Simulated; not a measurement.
Structures of equal composition on the (111)A surface of zinc-blende CdTe (Cd plane on top): 2x2 Si adatom at H3; 2x2 Si adatom at T4. The slabs share one bottom face, and each structure is named by its start. These are constructed structures in small cells; real faces may alloy, dewet or reconstruct in larger ones, and not all known structures of the face are among them. Slabs of about 16 Å with all that they carry, Fermi-Dirac smearing of 0.025 eV. Bottom of the slabs: H caps. Relaxed from the named starts with such symmetry as they have, on meshes of like density; energies extrapolated to zero smearing; no spin-orbit coupling, no U. Spin-polarised runs, if any, are marked in brackets, and their order is one that fits the cell; the others ran without spin. Where a second, spin-polarised start was run, the lower counts.

Host crystal: zinc-blende CdTe, with a band gap (PBE, scalar-relativistic without spin-orbit coupling).

All values below come from PBE (plane waves to 420 eV, PAW).

Question: Put the candidates in order of energy per 1x1 cell, lowest first, for PBE.

Answer: 2x2 Si adatom at T4 (0.000 eV (3 Cd–Si bonds formed), a narrow gap of 0.15 eV by band count), 2x2 Si adatom at H3 (0.149 eV, a narrow gap of 0.20 eV by band count)
